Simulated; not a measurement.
Start of a relaxation of Ga(P,As) alloy cell Ga8As3P5 (zinc blende start), prepared with a machine-learned potential:

```xyz
16
Lattice="0.0036 5.5934 5.5938 5.5935 0.0036 5.5938 5.5938 5.5937 0.0033" Properties=species:S:1:pos:R:3 pbc="T T T"
Ga     0.0359     0.0337     0.0438
Ga     2.7460     2.7456    -0.0600
Ga     2.7616    -0.0481     2.7555
Ga     5.6960     2.8085     2.8118
Ga    -0.0569     2.7428     2.7432
Ga     2.7978     5.6852     2.8004
Ga     2.7976     2.8101     5.7021
Ga     5.5957     5.5996     5.5899
P      1.4016     1.3935     1.3947
As     4.1819     4.1798     1.4047
As     4.1874     1.4110     4.1962
P      6.9955     4.2168     4.2075
As     1.3881     4.1781     4.1882
P      4.2048     6.9841     4.2001
P      4.2088     4.2113     6.9915
P      6.9832     6.9896     6.9919
```

These are PBE (plane waves to 420 eV, PAW) values and carry that method's errors. Spin–orbit coupling is left out. Its k-point mesh 4×4×4, Fermi–Dirac width 0.01 eV.

Held fixed: nothing of the cell; free forces relaxed under 0.03 eV/Å.

Task: What does it relax into, and how much energy is released?

Result: The energy of the 16-atom cell falls by 0.073 eV. The alloy stays zinc blende, with its atoms settling close to the R3m symmetry that this arrangement of P and As allows. Small displacements left by the force threshold make a symmetry finder report Cm.

```xyz
16
Lattice="0.0012 5.5939 5.5939 5.5938 0.0012 5.5938 5.5938 5.5939 0.0012" Properties=species:S:1:pos:R:3 pbc="T T T"
Ga     0.0252     0.0259     0.0287
Ga     2.7676     2.7686    -0.0295
Ga     2.7720    -0.0288     2.7718
Ga     5.6494     2.7992     2.8012
Ga    -0.0313     2.7684     2.7695
Ga     2.7970     5.6481     2.7987
Ga     2.7959     2.8004     5.6525
Ga     5.5906     5.5926     5.5910
P      1.3975     1.3969     1.3989
As     4.1913     4.1912     1.4002
As     4.1921     1.4010     4.1963
P      6.9925     4.1965     4.1959
As     1.3966     4.1924     4.1935
P      4.1933     6.9919     4.1949
P      4.1946     4.1958     6.9934
P      6.9908     6.9927     6.9942
```
